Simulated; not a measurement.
Phonon-limited electron mobility of Si (Fd-3m) in cm²/(V·s), PBEsol, finite-displacement electron-phonon coupling, linearised Boltzmann equation. Condition of this run: hydrostatic pressure 6 GPa (the target of the relaxation). Geometry: relaxed with this functional, without spin-orbit coupling.

```
Condition           μ
---------  ----------
150 K            7500
200 K            4100
250 K      (withheld)
300 K            1640
350 K            1160
400 K             850
500 K             510
600 K      (withheld)
```

Task: Complete the blanks.

Result: 
- 250 K, μ: 2500
- 600 K, μ: 336

Task: What exponent p of μ ∝ T^−p fits 200 to 400 K (along x)?

Result: p ≈ 2.3; acoustic deformation-potential scattering alone gives 1.5.

Scattering by harmonic phonons alone: no impurities, screening or carrier-carrier scattering, bands fixed at 0 K. From a coarser fine mesh the values given move by up to 6 %. The mesh was bound by memory.
